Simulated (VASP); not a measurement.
# GaN: band gap against strain

GaN (wurtzite, P6_3mc, 11.359 Å³/atom and stress up to 0.25 GPa in the relaxed cell, c along z) under an equal strain ε along x and y, with z held. PBEsol in VASP (plane waves, PAW), 600 eV, 12×12×6 Γ-centred mesh, Gaussian smearing 0.05 eV; ions are relaxed, or left where forces stay under 0.02 eV/Å, within the symmetry of each cell. Gaps are the smallest on the run's k-mesh, which can miss an edge that lies off it, without spin-orbit coupling; in all rows the valence edge lies at Γ and the conduction edge at Γ.

Here s stands for strain and Eg for gap.

```
strain (%)  gap (eV)
----------  --------
0.00           1.906
0.50           1.856
1.00           1.784
1.50           1.705
3.00               ?
```

Fit Eg against s with a straight line, and predict the withheld value at s = 3.00.

Means: s 0.75000, Eg 1.8128. About the means, the sum of products is -0.16875 and the sum of squares of s is 1.2500; the slope is their ratio. Least squares gives Eg = 1.9140 - 0.13500·s. Residuals (row less fit): -0.0080, 0.0095, 0.0050, -0.0065; standard error 0.0105 (degrees of freedom: 2). Over these rows the gap moves by -13.5 ± 0.9 eV per unit strain. At the withheld row, Eg = 1.9140 - 0.13500 × 3.0 = 1.5090 eV. The calculation gives 1.472 eV, 0.0370 eV below the prediction (8.5 % of the range of Eg in the table). The row lies outside the fitted rows, so this is an extrapolation. From the scatter of the fitted rows alone, a prediction at this place has a standard error of 0.0242 eV, so the miss is 1.5 times that.

A polynomial of degree 2 through the 6 other runs of the series gives 1.456 there, nearer the calculated value than the line but now below it, so a smooth curve doesn't describe the series fully either. The gap falls more slowly over the first step than over the later ones, and almost evenly from 1 % on. This looks more like a kink at small strain than a steady curvature. Both edges stay at Γ, so no other valley takes over; a change of the topmost valence band at Γ, which tension in the plane can bring about in wurtzite GaN, is the likely cause. The line averages over both sides of the kink and so comes out too shallow for the far row. Rows are the converged runs of the series near zero and its far end.
